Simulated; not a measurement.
ZrPbO₃ (Amm2), PBEsol with spin-orbit coupling, rigid bands: N_c = 1.42e19 cm⁻³ at 300 K and an electron conductivity mass of 0.406 mₑ along z (a = (4.12, 0.00, 0.00) Å; b = (0.00, 2.93, 3.00) Å; c = (0.00, -2.93, 3.00) Å).

For 1e17 electrons per cm³ at 300 K, place the Fermi level, estimate the Seebeck coefficient of a parabolic band with constant τ, and give mobility and conductivity for τ = 5 fs.

The level lies k_BT ln(N_c/n) = 0.128 eV below the conduction-band minimum. S ≈ −(k_B/e)[ln(N_c/n) + 5/2] = -642 μV/K, against -635 μV/K from the full bands (mean over directions). μ = eτ/m = 21.7 cm²/(V·s) and σ = neμ = 0.347 S/cm. τ is assumed, not computed.

Band transport and this doping are assumed; polarons and phonon drag are left out.

Formula and space group known from diffraction (Crystallography Open Database), not checked to be the room-temperature form: ZrPbO3 (Amm2).
